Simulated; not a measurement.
Amorphous cells of 8 compositions: the gap between the highest filled and lowest empty level at the zone centre, by PBE and by a single point of r2SCAN on the same geometry (PBE, scalar-relativistic without spin-orbit coupling (plane waves to 420 eV, PAW); r2SCAN at 500 eV). The networks come from melt-quench runs on the CHGNet potential at compositions and starting densities chosen by hand, with anions pushed apart in the CHGNet dynamics, and DFT then relaxed them. The cells are small and were quenched far faster than real films, so single cells scatter. Defect or tail levels can set these gaps. The rows are the first to finish with both values and no moments.

```csv
cell,PBE gap x (eV),r2SCAN gap y (eV)
"A (Si30N44Ti3, 3.07 g/cm3)",1.65,1.95
"B (Si30N44Ge3, 3.15 g/cm3)",2.00,2.39
"C (Si30N45P3, 2.90 g/cm3)",2.04,withheld
"D (Si30N44Zr3, 3.30 g/cm3)",2.41,2.76
"E (Si30N42Be3, 2.94 g/cm3)",2.43,2.90
"F (Si30N42Ca3, 3.00 g/cm3)",2.52,2.97
"G (Si30N44Hf3, 3.81 g/cm3)",2.60,3.02
"H (Si30N40, 3.03 g/cm3)",2.99,3.46
```

Fit a straight line through the 7 full rows and predict the withheld value for C (Si30N45P3, 2.90 g/cm3).

Means: x = 2.371, y = 2.779. Slope = Σ(Δx Δy) / Σ(Δx²) = 1.254 / 1.12 = 1.12; the r.m.s. residual is 0.036. Prediction: 2.779 + 1.12 × (2.04 − 2.371) = 2.41. The run gave 2.46, 0.05 above the line.
